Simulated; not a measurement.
# C: response to strain

Consider C in the diamond structure (space group Fd-3m, No. 227; a = 3.5317 Å). Axes: x, y, z lie along the cube axes.

Strains are applied to the cell and any free atomic positions relax.

The values are results of LDA, no SOC, not measurements.

Notes on the quantities. energy relative to the base: free energy F.

| case | gap character | smallest direct gap | energy relative to the base | band gap |
|---|---|---|---|---|
| base | – | 5.62 eV | 0 meV/atom | 4.17 eV |
| tensor shear ε_xy = +2.00 % | indirect, Γ → Γ–X (88 % along) | 4.98 eV | +16 meV/atom | 3.86 eV |
| tensor shear ε_xy = +0.86 % | indirect, Γ → Γ–X (75 % along) | 5.35 eV | +3.1 meV/atom | 4.10 eV |
| tensor shear ε_xy = +0.29 % | indirect, Γ → Γ–X (75 % along) | 5.53 eV | +0.4 meV/atom | 4.16 eV |
| tensor shear ε_xy = +0.57 % | indirect, Γ → Γ–X (75 % along) | 5.44 eV | +1.4 meV/atom | 4.13 eV |
| tensor shear ε_xy = +1.14 % | indirect, Γ → Γ–X (75 % along) | 5.26 eV | +5.3 meV/atom | 4.06 eV |
| tensor shear ε_xy = +1.43 % | indirect, Γ → Γ–X (75 % along) | 5.16 eV | +8.4 meV/atom | 4.01 eV |
| tensor shear ε_xy = +1.71 % | indirect, Γ → Γ–X (75 % along) | 5.07 eV | +12 meV/atom | 3.95 eV |

Whether these cells are dynamically stable was not tested. k-point labels follow each cell's own Brillouin zone. The k-mesh is Γ-centred 16×16×16; 75 % and 88 % along Γ–X are neighbouring points of it, so they place the conduction minimum only coarsely, and the step between them does not mean that it jumps.
